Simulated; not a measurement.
Adsorption energy and surface dipole of N2 on monolayer 1H WS2, one in a 3x3 cell, started at the site 'hollow S-S-S', worked from the runs' numbers; total energies count from the potentials' own zero.

Host crystal: monolayer 1H WS2, with a band gap (PBE, scalar-relativistic without spin-orbit coupling).

Method: PBE with D3(BJ) dispersion (plane waves to 420 eV, PAW).

Slab: 29 atoms; k 2x2x1, smearing 0.01 eV, dipole-corrected; 1 atoms held, the rest relaxed; held to the part of the start's symmetry that mesh and held atoms allow; no spin, no spin-orbit, no U. At the end no host atom lies within bonding distance. In D3-corrected PBE it is, or lies within 0.03 eV of, the lowest of the starts that converged.

| quantity | value |
|---|---|
| slab with the adsorbate | -110499.292 eV |
| clean slab, same cell and mesh | -109731.141 eV |
| reference, N2(g) | -768.038 eV |
| area of the cell | 79.19 Å² |
| change of the step from the bottom to the top vacuum level | -0.013 eV |

### Question
What is the adsorption energy against this reference?

### Answer
E(slab + adsorbate) − E(slab) − E(reference) = -0.11 eV, so in this state the adsorbate is more stable than in the reference, at a coverage of 1.26 a nm².
